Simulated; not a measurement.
Model: beta-cristobalite SiO2(100) with geminal silanols, 2x2 cell, lowest Si atoms H-capped and held; cell 10.3 x 10.3 Å; in-plane lattice constant set by hand; about 5 Å thick over the host's atoms, 20 atoms held. All values below come from PBE-D3(BJ) (plane waves to 420 eV, PAW). Sampling: 1x1x1 k points. The slab states were run without spin polarisation. No spin-orbit coupling. Slab thickness, cell and mesh are as stated and are not converged limits. All energies are electronic energies at 0 K, without vibrations. Each state was relaxed from one prepared geometry.

End state of this step: HBr replaces an OH group, which becomes water. Atoms near the product:

```csv
atom,x (Å),y (Å),z (Å)
Si(2),5.360,0.371,5.724
Si(3),5.179,5.556,5.718
O(16),5.721,1.720,4.890
O(18),4.825,4.301,4.751
O(44),4.226,0.735,6.847
H(45),3.273,0.529,6.657
O(46),6.772,-0.025,6.487
O(48),6.301,5.116,6.819
H(49),6.021,4.312,7.349
O(50),5.275,3.036,8.169
H(51),4.816,2.268,7.753
Br(a0),3.343,6.173,6.816
H(a1),4.702,3.320,8.897
```

**Question.** What energy does it take to move H2O into the gas, one a cell, with the surface relaxed behind it, and what are its closest contacts before it leaves?

**Answer.** 0.72 eV. Its closest contacts to the rest of the cell: O(50)...H(49) 1.69 Å, H(51)...O(44) 1.88 Å, H(a1)...H(49) 2.26 Å.

The cristobalite slab is an idealised model of a hydroxylated silica surface, not a relaxed bulk phase.
